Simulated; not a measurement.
Na3Bi (P6₃/mmc, No. 194): formation enthalpy by level of theory

No measured value is used here.

```json
[
 {"level (code)": "LDA", "value (eV/atom)": "[?]"},
 {"level (code)": "PBE", "value (eV/atom)": "-0.392"},
 {"level (code)": "PBEsol", "value (eV/atom)": "-0.388"}
]
```

Problem. Complete the blanks.

Solution. 
- LDA, value (eV/atom): -0.421

Density-functional levels without +SOC have no spin–orbit coupling, which shifts binding energies of heavy elements. Each level is taken at its own relaxed cell. The program's density-functional and Hartree–Fock values are scalar-relativistic unless marked +SOC, with PAW data made under PBE.
